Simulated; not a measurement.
A periodic model of amorphous In24O35:

```yaml
crystal:
  lattice:
    - [9.90824, -0.18723, 0.03518]
    - [-0.18723, 9.37889, 0.20039]
    - [0.03518, 0.20039, 9.85795]
  atoms:
    - { symbol: In, position: [0.24782, 0.77913, 0.26303] }
    - { symbol: In, position: [0.86649, 0.83036, 0.20299] }
    - { symbol: In, position: [0.20245, 0.12790, 0.09677] }
    - { symbol: In, position: [0.29216, 0.65503, 0.95132] }
    - { symbol: In, position: [0.27024, 0.81365, 0.59432] }
    - { symbol: In, position: [0.41548, 0.47002, 0.64199] }
    - { symbol: In, position: [0.33003, 0.14711, 0.77433] }
    - { symbol: In, position: [0.01100, 0.90650, 0.84186] }
    - { symbol: In, position: [0.59906, 0.75689, 0.40174] }
    - { symbol: In, position: [0.00754, 0.46379, 0.13635] }
    - { symbol: In, position: [0.55266, 0.33442, 0.93790] }
    - { symbol: In, position: [0.24689, 0.12831, 0.42651] }
    - { symbol: In, position: [0.03428, 0.27468, 0.73278] }
    - { symbol: In, position: [0.67361, 0.10142, 0.66184] }
    - { symbol: In, position: [0.76003, 0.47283, 0.47643] }
    - { symbol: In, position: [0.09831, 0.48461, 0.48102] }
    - { symbol: In, position: [0.64850, 0.61082, 0.09428] }
    - { symbol: In, position: [0.90478, 0.57571, 0.83792] }
    - { symbol: In, position: [0.62531, 0.74977, 0.73708] }
    - { symbol: In, position: [0.38352, 0.45319, 0.25349] }
    - { symbol: In, position: [0.53501, 0.97800, 0.03169] }
    - { symbol: In, position: [0.92039, 0.83019, 0.53130] }
    - { symbol: In, position: [0.86997, 0.16747, 0.99508] }
    - { symbol: In, position: [0.91488, 0.19360, 0.37157] }
    - { symbol: O, position: [0.94240, 0.47123, 0.63977] }
    - { symbol: O, position: [0.20302, 0.57220, 0.16655] }
    - { symbol: O, position: [0.08769, 0.91959, 0.63966] }
    - { symbol: O, position: [0.60188, 0.58220, 0.58257] }
    - { symbol: O, position: [0.66648, 0.18151, 0.04599] }
    - { symbol: O, position: [0.13644, 0.10182, 0.88430] }
    - { symbol: O, position: [0.35737, 0.82985, 0.06970] }
    - { symbol: O, position: [0.18080, 0.98634, 0.26971] }
    - { symbol: O, position: [0.86877, 0.62962, 0.09451] }
    - { symbol: O, position: [0.35208, 0.03956, 0.59226] }
    - { symbol: O, position: [0.64450, 0.82805, 0.16929] }
    - { symbol: O, position: [0.09568, 0.69623, 0.88323] }
    - { symbol: O, position: [0.31397, 0.24355, 0.25005] }
    - { symbol: O, position: [0.52564, 0.27598, 0.73093] }
    - { symbol: O, position: [0.67462, 0.89767, 0.56148] }
    - { symbol: O, position: [0.96322, 0.38042, 0.93030] }
    - { symbol: O, position: [0.74194, 0.24529, 0.49302] }
    - { symbol: O, position: [0.38272, 0.67905, 0.74143] }
    - { symbol: O, position: [0.92258, 0.95264, 0.02978] }
    - { symbol: O, position: [0.67864, 0.55207, 0.88589] }
    - { symbol: O, position: [0.44600, 0.50016, 0.03733] }
    - { symbol: O, position: [0.11879, 0.71139, 0.45166] }
    - { symbol: O, position: [0.86565, 0.12709, 0.77604] }
    - { symbol: O, position: [0.80897, 0.69393, 0.39760] }
    - { symbol: O, position: [0.84954, 0.77060, 0.74288] }
    - { symbol: O, position: [0.39660, 0.15063, 0.98147] }
    - { symbol: O, position: [0.30948, 0.45890, 0.45759] }
    - { symbol: O, position: [0.08114, 0.23602, 0.51007] }
    - { symbol: O, position: [0.58472, 0.53588, 0.29354] }
    - { symbol: O, position: [0.39532, 0.79546, 0.41460] }
    - { symbol: O, position: [0.00819, 0.22824, 0.16220] }
    - { symbol: O, position: [0.89501, 0.97429, 0.36039] }
    - { symbol: O, position: [0.24485, 0.35370, 0.73865] }
    - { symbol: O, position: [0.57988, 0.94817, 0.82496] }
    - { symbol: O, position: [0.93667, 0.42949, 0.34326] }
```

These are PBE, scalar-relativistic without spin-orbit coupling (plane waves to 420 eV, PAW) values and carry that method's errors. Neutral PBE cell, which sets geometry, pressure and energy: sampling: a 2×2×2 Γ-centred mesh; Fermi-Dirac width 0.02 eV; no spin polarisation. The usual formal charges leave 2 electrons over, so the level spacing at the Fermi energy parts defect or band states and needn't be the band gap.

Preparation: random packing, a CHGNet melt and quench, and a DFT relaxation. O atoms were pushed apart under 1.9 Å during the dynamics, to hinder bonds among them. The hot cell started wider than the set density and was brought back towards it in steps. It is the lowest in DFT energy of 2 quenches. It is a model cell: composition and starting density were chosen by hand, and all elements were melted together. No dispersion term was used. Its density was set to 6.015 g/cm³ and ended at that value. The simulated quench (nominally 53 K/ps over its main leg) is rapid and tends to freeze in more defects than a deposited or slowly cooled glass has. A cell of this size samples the disorder only roughly. The volume was held where the preparation left it and the shape relaxed.

Problem. Give the pressure, the energy against reference phases and the spacing of the highest filled and lowest empty levels.

Solution. 
The pressure on a 2×2×2 Γ-centred mesh comes out as -3.09 GPa. The largest force and stress component on that mesh (the relaxation ran on the zone centre alone) is 0.10 eV/Å and 3.1 GPa and the energy relative to bixbyite In2O3 + tetragonal indium (lowest mix at this level among the phases computed, not always the ambient ones) is 0.157 eV/atom. On a 2×2×2 Γ-centred mesh (PBE) there is no gap between filled and empty levels: counted by band, the highest filled and lowest empty bands overlap by 0.94 eV.

Problem. At PBE and the zone centre, how localised are the states just below and above the Fermi level (participation number: the atoms over which a state spreads)?

Solution. The highest filled state is spread over 47.1 atoms' worth, largest on O27, with weights by element (charge in smoothed Voronoi cells) O 0.61, In 0.39. The lowest empty state is spread over 33.4 atoms' worth, largest on In11, with weights by element (charge in smoothed Voronoi cells) O 0.60, In 0.40.

The spare electrons fill defect levels or the bottom of the conduction band, and on the 2×2×2 mesh the levels at the Fermi energy are partly filled. With the zone centre alone, the filled and empty levels lie 2.71 eV apart and none is partly filled.

Neighbours within In-In 3.12 Å, In-O 2.76 Å, O-O 1.58 Å count as bonded. Two cations that share two anions don't count as bonded, nor two that share one unless they lie closer than In-In 3.04 Å.
